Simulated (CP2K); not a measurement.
A user runs CP2K on MoCl5 (P-1, 12 atoms in the cell) and asks whether the run is sound. The aim is a self-consistent single point with DFT PBEsol, GPW, DZVP-MOLOPT-SR-GTH basis, GTH-PBE potentials (GTH_POTENTIALS).

Cell that was meant: a = 6.0740 Å, b = 6.5941 Å, c = 9.0480 Å, α = 108.42°, β = 90.81°, γ = 116.12°.

Part of the input:

```
      EPS_DEFAULT 1E-11
    &END QS
    &MGRID
      CUTOFF 30
      REL_CUTOFF 60
      NGRIDS 5
    &END MGRID
```

Output (repeated stretches shortened):

```
 GLOBAL| Method name                                                        CP2K
   [... lines left out ...]
                           98                98.000                        1.000

 Number of electrons:                                                         98
 Number of occupied orbitals:                                                 49
 Number of molecular orbitals:                                                65

 Number of orbital functions:                                                182
 Number of independent orbital functions:                                    182
 SCF WAVEFUNCTION OPTIMIZATION

  Step     Update method      Time    Convergence         Total energy    Change
     1 NoMix/Diag. 0.30E+00      -     2.08017178      -286.1692636547 -2.86E+02
     2 Broy./Diag. 0.30E+00      -     0.14817640      -289.5736018061 -3.40E+00
     3 Broy./Diag. 0.30E+00      -     0.33499348      -288.3078156913  1.27E+00
     4 Broy./Diag. 0.30E+00      -     0.16932020      -285.7264941037  2.58E+00
     5 Broy./Diag. 0.30E+00      -     0.06829848      -286.8876090289 -1.16E+00
     6 Broy./Diag. 0.30E+00      -     0.00970005      -286.1101042973  7.78E-01
   [... 13 lines left out ...]
    20 Broy./Diag. 0.30E+00      -     0.00000911      -285.8427097940 -2.06E-05
    21 Broy./Diag. 0.30E+00      -     0.00000348      -285.8426574401  5.24E-05
    22 Broy./Diag. 0.30E+00      -     0.00000305      -285.8425728990  8.45E-05
    23 Broy./Diag. 0.30E+00      -     0.00000073      -285.8425483899  2.45E-05
  *** SCF run converged in    23 steps ***

  Overlap energy of the core charge distribution:               0.00000000015916
  Self energy of the core charge distribution:               -594.30316256752030
  Core Hamiltonian energy:                                    134.70954777780602
  Hartree energy:                                             217.89762761703395
  Exchange-correlation energy:                                -44.14058718684903
  Smearing free energy correction:                             -0.00597403423555
  Fermi energy:                                                 0.10523677244076

  Total energy:                                              -285.84254838992325

                     Mulliken Population Analysis

   [... lines left out ...]
 STRESS|                        x                   y                   z
 STRESS|      x        2.34860265837E+04  -2.40269385161E+04  -2.13402556196E+02
 STRESS|      y       -2.40269385161E+04   4.27927917097E+04  -2.73592499789E+04
 STRESS|      z       -2.13402556196E+02  -2.73592499789E+04  -1.66637874967E+05
 STRESS| 1/3 Trace                                            -3.34530188911E+04
```

Question: Can these results be used? Check the input.

Answer: The run is not sound. The fault is a density grid that is far too coarse (CUTOFF 30, in Ry). The orbitals are expanded in Gaussians, which this cutoff leaves unchanged, but the grid cannot resolve the electron density near the nuclei, and energies, forces and stress go wrong. To fix it, raise CUTOFF and check convergence. The run converged in 23 iterations without an error; against the sound input the free energy rises by 154 meV/atom, the pressure goes from -0.05 to -3.35 GPa and the largest force goes from 0.352 to 11.96 eV/Å.

An input that runs soundly differs in these lines (not the only fix; some lines may just follow from the change or write a value another way):
```diff
-      CUTOFF 30
+      CUTOFF 500
```

With that input, the run converged in 23 iterations: free energy E − TS -7780.0154 eV; Fermi level (on the code's own zero) 2.88 eV; pressure -0.05 GPa; largest force (vector length) 0.352 eV/Å (DFT PBEsol, GPW, DZVP-MOLOPT-SR-GTH basis, GTH-PBE potentials (GTH_POTENTIALS)).

On the sound input: the starting cell comes from a database of published, mostly measured structures (it also holds non-ambient and calculated ones), without a prior relaxation at this level. Spin polarisation is off, so any magnetic moment of the Mo(V) ions (one d electron each) is missed. Values carry the incompleteness of an atom-centred basis. The potentials were made for another functional than the one used. Without a gap this mesh is coarse (it stands for a supercell whose shortest vector is 18 Å).
